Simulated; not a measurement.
Band offsets of CdSe less MgSe at a (110) junction, both in the zinc blende type (MgSe and CdSe held in this type, which need not be the stable form) on the lattice of MgSe, plain interfaces, from a 7/7 superlattice relaxed at PBE. Every level ran on that geometry; hybrids on coarser meshes.

Levels used, each named beside its values: PBE (plane waves to 420 eV, PAW); r2SCAN (plane waves to 500 eV, PAW); HSE06 (plane waves to 420 eV, PAW). Geometries and values that name no level are of the first. No spin–orbit coupling; PBE gaps are too small against experiment. Its k-point mesh 6×4×1, Fermi–Dirac width 0.01 eV. HSE06 ran on meshes of its own (5×4×5, 4×3×1); its edges and gaps are taken over the mesh and over extra points off it, mostly where PBE has its edges.

```
level   valence offset (eV)  conduction offset (eV)  alignment
------  -------------------  ----------------------  ---------
PBE                   +0.87                       –          –
r2SCAN                +0.91                   -1.41     type I
HSE06                     …                       …          –
```

### Question
Some entries are withheld; supply them.

### Answer

- HSE06, valence offset (eV): +0.93
- HSE06, conduction offset (eV): -1.23

Against the last row, PBE's valence offset differs by -0.06 eV (PBE less that row).
